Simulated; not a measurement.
Consider CdI₂ in the CdI2 type structure (space group P-3m1, No. 164; a = 4.1526 Å, c = 6.5535 Å; layered, stacked along the Cartesian z axis). Axes: x lies along a and z along c of the hexagonal cell.

Level of theory: PBEsol-D3(BJ), scalar-relativistic without spin-orbit coupling, earlier PAW set.

Perturbation: the cell is stretched by 5.33 % along y with no lateral relaxation, atoms relaxed at fixed cell.

Problem. Predict the stress tensor and what it implies for the stiffness.

Solution. Stress of the strained cell less that of the base (GPa, compression positive):
```
  -0.82    0.00    0.00
   0.00   -2.20    0.04
   0.00    0.04   -0.62
```

Then −Δσ_ii/ε with ε = 0.0533 gives secant stiffness values (nonlinear terms included at this strain): C22 ≈ 41 GPa, C12 ≈ 15 GPa and C23 ≈ 12 GPa.

As a check, the harmonic strain energy −½ V₀ Δσ:ε is 12 meV/atom; the computed energy rise is 13 meV/atom.

No phonon test of stability was made.
